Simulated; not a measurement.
Start of a relaxation of Ti-slab on WSe2 (a run towards one local minimum of the spacing) (WSe2 trigonal-prismatic (1H); layers strained to one cell):

```
CELL_PARAMETERS angstrom
      5.69061     0.00000     0.00000
     -2.84531     4.92822     0.00000
      0.00000     0.00000    31.16000
ATOMIC_POSITIONS crystal
  Se 0.33333 0.00000 0.28883
  Se 0.66667 0.66667 0.28883
  Se 0.00000 0.33333 0.28883
  W  0.33333 0.33333 0.34275
  W  0.66667 0.00000 0.34275
  W  0.00000 0.66667 0.34275
  Se 0.33333 0.00000 0.39666
  Se 0.66667 0.66667 0.39666
  Se 0.00000 0.33333 0.39666
  Ti 0.16667 0.33333 0.48973
  Ti 0.16667 0.83333 0.48973
  Ti 0.66667 0.33333 0.48973
  Ti 0.66667 0.83333 0.48973
  Ti 0.33333 0.16667 0.56354
  Ti 0.33333 0.66667 0.56354
  Ti 0.83333 0.16667 0.56354
  Ti 0.83333 0.66667 0.56354
  Ti 0.16667 0.33333 0.63736
  Ti 0.16667 0.83333 0.63736
  Ti 0.66667 0.33333 0.63736
  Ti 0.66667 0.83333 0.63736
  Ti 0.33333 0.16667 0.71117
  Ti 0.33333 0.66667 0.71117
  Ti 0.83333 0.16667 0.71117
  Ti 0.83333 0.66667 0.71117
```

Computed with PBE+D3(BJ) (plane waves to 420 eV, PAW). No spin–orbit coupling; the runs are not spin-polarised. Its k-point mesh 9×9×1, Fermi–Dirac width 0.05 eV. A dipole correction is on.

Held fixed: the whole cell; x and y of atoms 18, 19, 20, 21, 22, 23, 24, 25 are held; free forces relaxed under 0.012 eV/Å.

**Question.** What does it relax into, and how much energy is released?

**Answer.** The energy falls by 0.854 eV, and the end has space group P3, which the start had and the run cannot lower; the largest move of an atom within the cell is 0.368 Å (Se7).

```
CELL_PARAMETERS angstrom
      5.69061     0.00000     0.00000
     -2.84531     4.92822     0.00000
      0.00000     0.00000    31.16000
ATOMIC_POSITIONS crystal
  Se 0.33570 0.00202 0.29854
  Se 0.66632 0.66430 0.29854
  Se 0.99798 0.33368 0.29854
  W  0.32904 0.33253 0.35235
  W  0.66747 0.99652 0.35235
  W  0.00348 0.67096 0.35235
  Se 0.33852 0.00451 0.40842
  Se 0.66599 0.66148 0.40842
  Se 0.99549 0.33401 0.40842
  Ti 0.16431 0.33693 0.48566
  Ti 0.17261 0.83569 0.48566
  Ti 0.66667 0.33333 0.48136
  Ti 0.66307 0.82739 0.48566
  Ti 0.33885 0.16650 0.55616
  Ti 0.33333 0.66667 0.55819
  Ti 0.83350 0.17234 0.55616
  Ti 0.82766 0.66115 0.55616
  Ti 0.16667 0.33333 0.63355
  Ti 0.16667 0.83333 0.63355
  Ti 0.66667 0.33333 0.63257
  Ti 0.66667 0.83333 0.63355
  Ti 0.33333 0.16667 0.70377
  Ti 0.33333 0.66667 0.70438
  Ti 0.83333 0.16667 0.70377
  Ti 0.83333 0.66667 0.70377
```
